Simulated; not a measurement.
Subject: the formation energy of Ba2Ti2(NF)3 (P-4m2) from the elements. Reaction: 2 Ti (hcp) + 2 Ba (bcc) + 3/2 F2 (gas) + 3/2 N2 (gas) → Ba2Ti2(NF)3 (P-4m2). A negative value means that the right-hand side lies lower. The value is per atom of the solid.

Ba2Ti2(NF)3 (P-4m2), 10 atoms in the cell; this is a structure built by hand that this text hasn't matched to a measured one; spin state with PBE: run without spin, k-point mesh 8×8×4 on the run's own vectors.
```yaml
crystal:
  lattice:
    - [4.07025, 0.00000, 0.00000]
    - [0.00000, 4.07025, 0.00000]
    - [0.00000, 0.00000, 8.53639]
  atoms:
    - { symbol: Ba, position: [0.50000, 0.50000, 0.00000] }
    - { symbol: Ti, position: [0.00000, 0.00000, 0.72133] }
    - { symbol: F, position: [0.50000, 0.00000, 0.76477] }
    - { symbol: N, position: [0.00000, 0.50000, 0.74853] }
    - { symbol: F, position: [0.00000, 0.00000, 0.00000] }
    - { symbol: Ba, position: [0.50000, 0.50000, 0.50000] }
    - { symbol: Ti, position: [0.00000, 0.00000, 0.27867] }
    - { symbol: N, position: [0.50000, 0.00000, 0.25147] }
    - { symbol: F, position: [0.00000, 0.50000, 0.23523] }
    - { symbol: N, position: [0.00000, 0.00000, 0.50000] }
```

Ti (hcp, P6₃/mmc), 2 atoms in the cell; spin state with PBE: run without spin, k-point mesh 24×24×14 on the run's own vectors. Conventional cell: a = 2.940 Å, b = 2.940 Å, c = 4.654 Å, α = 90.00°, β = 90.00°, γ = 120.00°.

Ba (bcc, Im-3m), 1 atom in the cell, k-point mesh 18×18×18 on the run's own vectors. Conventional cell: a = 5.020 Å, b = 5.020 Å, c = 5.020 Å, α = 90.00°, β = 90.00°, γ = 90.00°.

An isolated F2 molecule (singlet) in a box of 11 × 11 × 13 Å.

An isolated N2 molecule (singlet) in a box of 11 × 11 × 13 Å.

All numbers come from an electronic-structure code, plane waves with PAW, the program's default PAW set, cutoff 420 eV. The structures are at rest with PBE; other levels are single points on them. HSE06 runs on coarser k-point meshes, mended by the PBE difference between the two meshes. Some cells are metallic or hold partly filled levels, where a hybrid on a coarse mesh is less sure. Neutral cells; Fermi-Dirac smearing of at most 0.10 eV in the solids, energies taken to zero width. The lattices are those relaxed with PBE, so at other levels the solids can be strained, which adds to the spread. A dispersion term (D3(BJ), or D4 for r2SCAN) was computed beside these levels and is taken off wherever the name lacks it. Static lattices, no vibrational contributions. The structures are the rest points that the relaxations reached, not proven lowest. The runs are scalar-relativistic, without spin-orbit coupling.

Question: Give the value at the level PBE.

Answer: -2.18 eV/atom, for 2 Ti (hcp) + 2 Ba (bcc) + 3/2 F2 (gas) + 3/2 N2 (gas) → Ba2Ti2(NF)3 (P-4m2).

Question: What do the other levels give, and how wide is the spread?

Answer: 
```
Functional  value (eV/atom)  less PBE
----------  ---------------  --------
HSE06                 -2.30     -0.12
```

The levels shown span 0.12 eV/atom, from HSE06 (-2.30) to PBE (-2.18).
